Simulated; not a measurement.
Start from Os in the hcp (Mg type) structure (space group P6_3/mmc, No. 194; a = 2.739 Å, c = 4.317 Å). Axes: x lies along a and z along c of the hexagonal cell.

All numbers come from r2SCAN (PAW, spin-orbit coupling left out), earlier PAW set.

Free-standing slabs (1 atom(s) a layer) normal to the z axis with 15 Å of vacuum; in-plane cell held at bulk.

One change was made to it. Results:

```json
[
 {"quantity": "shortest interatomic distance", "base": "5.056 bohr", "after": "4.923 bohr"},
 {"quantity": "band gap", "base": "zero", "after": "zero"}
]
```

Q: Which change produced these results?
A) 2 layers
B) 4 layers
C) 1 layer
D) 3 layers
E) 5 layers

A: E, 5 layers. For comparison, the shortest interatomic distance in the other runs: 3 layers gives 4.938 bohr; 2 layers gives 4.832 bohr; 4 layers gives 4.947 bohr; 1 layer gives 5.176 bohr.

No phonon test of stability was made. All final runs are without spin polarisation.
